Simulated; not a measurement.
# How the band gap of AlOCl (Pmmn, No. 59; structure not from a measured cell) moves with the method

No measured value is used here.

```json
[
 {"level (code)": "LDA", "value (eV)": "…", "cell (Å³/atom)": "14.26"},
 {"level (code)": "PBEsol", "value (eV)": "5.66", "cell (Å³/atom)": "15.87"},
 {"level (code)": "HSE06", "value (eV)": "7.33", "cell (Å³/atom)": "15.79"},
 {"level (code)": "PBE0", "value (eV)": "8.08", "cell (Å³/atom)": "15.79"}
]
```

**Question.** Complete the blanks.

**Answer.** 
- LDA, value (eV): 5.77

Computed values are for a static lattice.  LDA, PBEsol, HSE06, PBE0: the gap is read on the k mesh or supercell of the run alone and can be too large. LDA, PBEsol: the relaxation could not lower the start's symmetry, so the cell can be a saddle point above a distorted one. LDA and PBEsol values are at the level's own relaxed cell; HSE06 and PBE0 share one fixed cell, slightly smaller than the PBEsol one. K meshes differ between the levels. The program's density-functional and Hartree–Fock values are scalar-relativistic unless marked +SOC, with PAW data made under PBE.
